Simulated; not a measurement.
The parent structure is Tm in the hcp (Mg type) structure (space group P6_3/mmc, No. 194; ferromagnetic; relaxed with 0.1 eV smearing).

```yaml
crystal:
  lattice:
    - [3.62213, 0.00000, 0.00000]
    - [-1.81106, 3.13685, 0.00000]
    - [0.00000, 0.00000, 5.86324]
  atoms:
    - { symbol: Tm, position: [0.33333, 0.66667, 0.75000] }
    - { symbol: Tm, position: [0.66667, 0.33333, 0.25000] }
```

Cartesian axes are those of the cell as printed.

Level of theory: r2SCAN/PAW, scalar-relativistic without spin-orbit coupling.

Now apply this change: an isotropic linear strain of −2.33 %, atoms relaxed at fixed cell.

Q: Predict the stress tensor and what it implies for the stiffness.

A: Stress of the strained cell less that of the base (GPa, compression positive):
```
    2.1     0.0     0.0
    0.0     2.1     0.0
    0.0     0.0     1.8
```

Then B = −ΔP/(ΔV/V₀) with ΔV/V₀ = -0.0683 gives secant stiffness values (nonlinear terms included at this strain): B (at held cell shape, above the free-shape value) ≈ 29 GPa.

As a check, the harmonic strain energy −½ V₀ Δσ:ε is 14 meV/atom; the computed energy rise is 13 meV/atom.

The magnetic state is the one reached from the starting moments; the real material's order can differ, and small cells can't hold many antiferromagnetic ones. The 4f electrons are in the valence with no U and their state was not checked, so volumes and moments can be off. Whether these cells are dynamically stable was not tested.
